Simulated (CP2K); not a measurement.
## Convergence study of the cutoff of the density grid for AlN (R3m, 2 atoms in the cell)

```yaml
crystal:
  lattice:
    - [3.11261, 0.00000, 0.00000]
    - [1.55631, 2.69560, 0.00000]
    - [1.55631, 0.89853, 2.54144]
  atoms:
    - { symbol: Al, position: [0.00656, 0.00656, 0.00656] }
    - { symbol: N, position: [0.25000, 0.25000, 0.25000] }
```

Method: PBEsol, GPW, DZVP-MOLOPT-SR-GTH basis, GTH-PBE potentials (GTH_POTENTIALS) (CP2K 2026.2).

Base settings: CUTOFF = 400 Ry; REL_CUTOFF = 50 Ry; SMEAR/METHOD = FERMI_DIRAC; ELECTRONIC_TEMPERATURE = 580.23 K; KPOINTS/SCHEME = MONKHORST-PACK 4 4 4; GAMMA_CENTERED = T; XC_FUNCTIONAL = PBE:PBESOL; Al/BASIS_SET = DZVP-MOLOPT-SR-GTH; Al/POTENTIAL = GTH-PBE-q3; N/BASIS_SET = DZVP-MOLOPT-SR-GTH.

The second cell is the first with its lattice scaled by 0.98.

The mesh stays at the base's, so the ladder's end is converged at best in this setting alone.

Only quantities that move along the ladder and can be compared are tabulated; the gap is left out on so coarse a mesh.

The starting cell has typed, rounded lattice constants, without a prior relaxation at this level. Its lattice was rescaled by up to half a per cent. One atom was moved a little off its site on purpose. Values carry the incompleteness of an atom-centred basis. The potentials were made for another functional than the one used.

Steps (CUTOFF): 140 Ry; 160 Ry; 180 Ry; 200 Ry; 220 Ry; 240 Ry; 280 Ry; 320 Ry; 360 Ry; 400 Ry; 440 Ry; 480 Ry; 540 Ry; 600 Ry; 700 Ry; 800 Ry; 960 Ry.

Problem. What is the coarsest CUTOFF that holds the pressure within 0.05 GPa of the last step, with all finer ones?

Solution. 180 Ry; the step before is off by 0.09 GPa.

Problem. What is the coarsest CUTOFF that holds the energy of the compressed cell less the first within 0.2 meV/atom of the last step, with all finer ones?

Solution. 180 Ry; the step before is off by 0.37 meV/atom.

Problem. What is the coarsest CUTOFF that holds the forces within 0.01 eV/Å of the last step, with all finer ones?

Solution. 240 Ry; the step before is off by 0.014 eV/Å.

| CUTOFF | free energy less the last step's (meV/atom) | energy of the compressed cell less the first (meV/atom) | pressure (GPa) | largest difference of a force vector from the last step's (eV/Å) |
|---|---|---|---|---|
| 140 Ry | 1.04 | 21.92 | -0.54 | 0.011 |
| 160 Ry | 1.04 | 21.92 | -0.54 | 0.011 |
| 180 Ry | 0.49 | 22.42 | -0.40 | 0.021 |
| 200 Ry | 0.62 | 22.30 | -0.44 | 0.014 |
| 220 Ry | 0.62 | 22.28 | -0.44 | 0.014 |
| 240 Ry | 0.52 | 22.30 | -0.44 | 0.001 |
| 280 Ry | -1.19 | 22.36 | -0.43 | 0.007 |
| 320 Ry | -0.60 | 22.37 | -0.43 | 0.003 |
| 360 Ry | -0.60 | 22.37 | -0.43 | 0.003 |
| 400 Ry | -0.21 | 22.33 | -0.43 | 0.002 |
| 440 Ry | -0.21 | 22.33 | -0.43 | 0.002 |
| 480 Ry | 0.01 | 22.29 | -0.45 | 0.001 |
| 540 Ry | 0.01 | 22.29 | -0.45 | 0.001 |
| 600 Ry | 0.01 | 22.29 | -0.45 | 0.001 |
| 700 Ry | 0.01 | 22.29 | -0.45 | 0.001 |
| 800 Ry | 0.01 | 22.29 | -0.45 | 0.001 |
| 960 Ry | 0.00 | 22.29 | -0.45 | 0.000 |

The energy difference between the two cells stays within 1 meV/atom of the last step's from 140 Ry on, the total only from 320 Ry on: much of the error is common to both cells and cancels.
